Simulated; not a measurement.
Carrier doping in AlN

Start from AlN in the rock salt structure (space group Fm-3m, No. 225; a model cell, its experimental status unchecked).

```
AlN
1.0
    0.00000     2.03528     2.03528
    2.03528     0.00000     2.03528
    2.03528     2.03528     0.00000
Al N
1 1
Direct
  0.00000   0.00000   0.00000
  0.50000   0.50000   0.50000
```

Carriers are added at fixed cell with a uniform background; the Fermi–Dirac width is that of 300 K.

The values are results of PBE/PAW, scalar-relativistic without spin-orbit coupling, not measurements.

Notes on the quantities. Fermi level from band edge: Fermi level relative to the doped band's edge (positive inside the band; to 0.05 eV).

```csv
electron density (10^21 cm⁻³),Fermi level from band edge (eV)
0.5,0.25
0.7,0.30
1,?
10,1.25
```

**Question.** Fit E_F = C n^s, fitted as a line in log–log form (a parabolic band gives s = 2/3) to the rows shown and predict the withheld row.

**Answer.** Least squares on the printed values gives C = 0.36 eV, s = 0.54 (largest residual 0.00 eV); this predicts 0.36 eV, and the run gives 0.40 eV, in agreement.

Carriers are added with a uniform compensating background; total energy and stress of such cells depend on the potential's zero and are not compared; many-body gap narrowing is missing at this level. No phonon test of stability was made. The base started in P3_121 and relaxed to Fm-3m at this level. This is not the structure that AlN has at room temperature and ambient pressure.
